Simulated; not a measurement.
The starting structures come from a database of crystals and need not be the phases stable at ambient conditions.

By PBEsol, the system below comes out a metal.

Given:

```
CELL_PARAMETERS angstrom
      2.84946     0.00000     0.00000
     -1.42473     2.46770     0.00000
      0.00000     0.00000    11.39820
ATOMIC_POSITIONS crystal
  Mo 0.00000 0.00000 0.25000
  Mo 0.00000 0.00000 0.75000
  Mo 0.00000 0.00000 0.50000
  Mo 0.00000 0.00000 0.00000
  N  0.33333 0.66667 0.36985
  N  0.66667 0.33333 0.63015
  N  0.66667 0.33333 0.86985
  N  0.33333 0.66667 0.13015
```

Space group of this cell: P6_3/mmc. The cell is taken as given; by PBEsol its mean pressure is -7.6 GPa.

The current runs along the normal of the first two printed vectors, the (001) plane. All runs by the program, plane waves and PAW, without spin-orbit coupling; the base is PBEsol.

```csv
run,mean pressure (GPa),"G/A, both spins (10¹⁵ S/m²)"
base,-7.6,0.44
all lengths scaled by 0.98,16.8,0.44
all lengths scaled by 1.02,-25.8,?
"lengths across the current scaled by 0.98, ions clamped",7.2,?
"lengths across the current scaled by 1.02, ions clamped",-19.6,0.44
"lengths along the current scaled by 0.97, ions clamped",5.2,?
```

Q: Complete the blanks.

A: 
- all lengths scaled by 1.02, G/A, both spins (10¹⁵ S/m²): 0.45
- lengths across the current scaled by 0.98, ions clamped, G/A, both spins (10¹⁵ S/m²): 0.51
- lengths along the current scaled by 0.97, ions clamped, G/A, both spins (10¹⁵ S/m²): 0.46
